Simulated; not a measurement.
Consider TiO₂ in the anatase structure (space group I4_1/amd, No. 141; a = 3.7988 Å, c = 9.7007 Å). Axes: x, y, z lie along a, b, c of the conventional cell.

Calculations: Kohn–Sham DFT with the PBE functional, run with PAW and 420 eV plane waves, no SOC.

Before the change:

| Property | Value |
|---|---|
| Pressure | 0.00 GPa |
| Band gap | 2.13 eV |
| Gap character | indirect, Γ–X (87 % along) → Γ |

Modification: compressive biaxial strain of 1.20 % in the plane normal to [001], as in epitaxy on a mismatched substrate; the out-of-plane cell vector and the atoms relax.

Question: Estimate the effect on the pressure.

Answer: The pressure (mean of the normal stresses, compression positive) goes from zero to 2.05 GPa.

Question: What does the calculation give for the band gap after the change?

Answer: The band gap increases by 0.12 eV (2.13 eV → 2.25 eV).

Question: What happens to the out-of-plane strain?

Answer: The out-of-plane strain amounts to +1.87 %.

Question: How does this affect the gap character?

Answer: The gap character stays the same: indirect, with the valence-band maximum still on the line Γ–X, close to X, and the conduction-band minimum at Γ.

No phonon test of stability was made. All final runs are without spin polarisation.
